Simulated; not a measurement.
Ti on the 1x1 (111) surface of fcc Ag, one in a 2x2 cell, energies for each (29.8 Å²). Energies are against an atom of hcp Ti, without zero-point or thermal terms; each row is named by its start. No converged result for: 2 more starts.

Method: PBE (plane waves to 420 eV, PAW).

Model: 17-atom slab, 7.1 Å thick at the start under the adsorbate (thin: gaps and levels are the slab's own), 6x6x1 mesh, Fermi-Dirac 0.1 eV, dipole correction, 8 atoms held, the rest relaxed; each run with such symmetry as its start has; spin-polarised, no spin-orbit, no U, no dispersion correction.

A negative adsorption energy means that the adsorbate is more stable on the surface than in its reference. Starts that drift may end in the same place. Heights count from the mean of the four atoms in the top Ag layer.

| starting site | E_ads (eV) | height (Å) | nearest host atom (Å) | bonded to | Δ work function (eV) | lateral drift (Å) | moment (μB) |
|---|---|---|---|---|---|---|---|
| hollow Ag-Ag-Ag over Ag at depth 4.7 Å | 2.84 | 1.98 | Ag 2.69 | 3 Ag | -1.60 | 0.0 | 2.6 |
| bridge Ag-Ag (span 2.9 Å) | 2.84 | 1.99 | Ag 2.70 | 3 Ag | -1.60 | 0.9 | 2.6 |
